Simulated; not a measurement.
hcp Mg, cell Mg64, at 600 K and a fixed volume of 22.95 Å³/atom (total pressure 1.7 GPa in the classical run, on this k-sampling). All values below come from PBE (plane waves, PAW). k-points: one point, (1/4, 1/4, 1/4). The nuclei were sampled twice by Langevin dynamics: as classical particles (0.9 ps), and as quantum particles by path-integral MD with a ring of 2 beads (1.2 ps). The classical run's thermal shifts were scaled from its mean of 589 K to the target. k_BT = 51.7 meV.

| quantity | classical nuclei | quantum nuclei |
|---|---|---|
| kinetic energy of the nuclei (meV/atom) | 78 | [?] |
| potential energy above the static lattice (meV/atom) | 80 ± 2 | 78 ± 1 |
| pressure above the static lattice's (GPa) | 1.69 ± 0.04 | 1.68 ± 0.01 |
| U_iso of Mg (mean-square displacement along one axis) | 0.029 Å² | 0.027 Å² |
| Mg-Mg bond: mean and spread (Å) | 3.209, 0.206 | 3.207, 0.203 |

The quantum run's centroids also averaged 589 K, but its values were not scaled to the target. This and the sampling noise of these short runs explain its lower U_iso and potential energy: at equal temperature, quantum motion slightly raises both in a nearly harmonic crystal.

Task: Complete the blank.

Result: 
- kinetic energy of the nuclei (meV/atom), quantum nuclei: 79
